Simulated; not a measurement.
Time series of an NVE run of TiN (rock salt; ideal stoichiometry), cell Ti32N32, with the crystal as the starting point, held near 10 GPa [in the run: it stayed crystalline; density 5.49 g/cm³]. Level of theory: PBE (plane waves, PAW). Free energies are counted from the first row's. On the run's last frame a denser k-mesh moved the forces by 0.148 eV/Å rms, the static pressure by -0.19 GPa and the free energy by -3 meV/atom, which is about how far such values are converged.

| t (fs) | F − F0 (eV) | E_kin (eV) | P (GPa) |
|---|---|---|---|
| 0.0 | 0.000 | 2.161 | 9.89 |
| 225.0 | -0.315 | 2.474 | 9.76 |
| 450.0 | -0.056 | 2.217 | 9.84 |
| 675.0 | -0.383 | 2.542 | 9.46 |
| 900.0 | -0.575 | 2.733 | 9.62 |
| 1125.0 | -0.238 | 2.397 | 9.61 |
| 1350.0 | -0.137 | 2.297 | 9.71 |
| 1575.0 | -0.222 | 2.383 | 9.87 |
| 1800.0 | -0.122 | 2.282 | 9.44 |
| 2025.0 | 0.099 | 2.063 | 9.81 |
| 2250.0 | -0.132 | 2.292 | 10.05 |
| 2475.0 | -0.289 | 2.449 | 9.63 |
| 2700.0 | -0.560 | 2.720 | 9.50 |
| 2925.0 | -0.295 | 2.454 | 9.73 |
| 3150.0 | -0.154 | 2.314 | 9.92 |
| 3375.0 | -0.470 | 2.630 | 9.65 |
| 3600.0 | -0.098 | 2.258 | 9.71 |
| 3825.0 | -0.184 | 2.343 | 9.85 |
| 4050.0 | -0.296 | 2.456 | 9.70 |
| 4275.0 | -0.160 | 2.320 | 9.70 |
| 4500.0 | -0.005 | 2.166 | 10.00 |
| 4725.0 | -0.119 | 2.278 | 9.66 |
| 4950.0 | 0.194 | 1.967 | 9.73 |
| 5175.0 | -0.091 | 2.251 | 9.75 |
| 5400.0 | -0.458 | 2.616 | 9.45 |
| 5625.0 | -0.034 | 2.194 | 9.79 |
| 5850.0 | -0.402 | 2.561 | 9.62 |
| 6075.0 | -0.313 | 2.472 | 9.50 |
| 6300.0 | -0.226 | 2.385 | 9.72 |
| 6525.0 | -0.101 | 2.261 | 9.84 |
| 6750.0 | 0.227 | 1.934 | 9.91 |
| 6975.0 | -0.212 | 2.371 | 9.59 |
| 7200.0 | -0.246 | 2.405 | 9.57 |
| 7425.0 | -0.120 | 2.280 | 9.76 |

Question: Estimate the mean temperature and pressure of the run and judge its energy conservation.

Answer: With 3N − 3 = 189 degrees of freedom, T = 2⟨E_kin⟩/((3N − 3)k_B) = 290 ± 1 K over all steps; mean pressure 9.70 ± 0.01 GPa; F + E_kin drifts by 0.00 meV/atom per ps, negligible against the kinetic energy of 37 meV/atom.
